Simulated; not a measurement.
The program is run on a (101) slab of Si2W (cut from a parent of space group no. 139; 12 atoms in the cell), and the run fails. The aim is a self-consistent single point with DFT, PBE, plane waves, PAW files.

Cell that was meant: a = 3.2597 Å, b = 8.5565 Å, c = 18.9489 Å, α = 90.00°, β = 90.00°, γ = 90.00°.

Part of the input:

Input:
```yaml
  mp_grid:
    grid: [5, 2, 1]
hamiltonian:
  xc: hse
  pseudopotentials:
    paw: { folder: ./paw }
    kind: paw
```

Log, with long lists cut:

```
Error: YAML parse error: error: line 24 column 7: hamiltonian.xc: unknown variant `hse`, expected one of `lda`, `lda-pw`, `pw92`, `pbe`, `pbesol`, `rpbe`, `revpbe`, `blyp`, `pbe0`, `revpbe0`, `b3lyp`, `b3lyp5`, `hse06`, `wpbeh`, `hiss`, `lc_wpbe`, `cam_b3lyp`, `hf`, `r2scan`, `r2scanh`, `r2scan0`, `r2scan50`
  --> <input>:24:7
   |
22 |     grid: [5, 2, 1]
23 | hamiltonian:
24 |   xc: hse
   |       ^ hamiltonian.xc: unknown variant `hse`, expected one of `lda`, `lda-pw`, `pw92`, `pbe`, `pbesol`, `rpbe`, `revpbe`, `blyp`, `pbe0`, `revpbe0`, [...]
25 |   pseudopotentials:
26 |     paw: { folder: ./paw }
   |
```

Task: From the messages shown, name the fault and mend the input.

Result: The fault is a value that the program does not know. The key takes a closed list of words, and names differ between codes. To fix it, use one of the words that the key accepts. The program stopped before any SCF iteration.

The sound input it was made from differs as follows (other fixes are possible):
```diff
-  xc: hse
+  xc: pbe
```

With that input, the run converged in 13 iterations: free energy E − TS (on the zero of these files) -46622.1992 eV; Fermi level (on the code's own zero) 1.94 eV; pressure averaged over the cell with its vacuum -3.31 GPa; largest force (vector length) 1.893 eV/Å (DFT, PBE, plane waves, PAW files).

On the sound input: the starting cell comes from a database of computed structures (which also holds hypothetical and non-ambient phases and stackings), without a prior relaxation at this level. The slab is cut from that crystal, and its faces are unrelaxed. Its lattice was rescaled in the plane by a random factor within 2.5 % of one. Spin polarisation is off. The two faces of this cut differ, and no dipole correction was used. Forces in this geometry exceed 1 eV/Å. Without a gap this mesh is coarse (it stands for a supercell whose shortest in-plane vector is 16 Å).
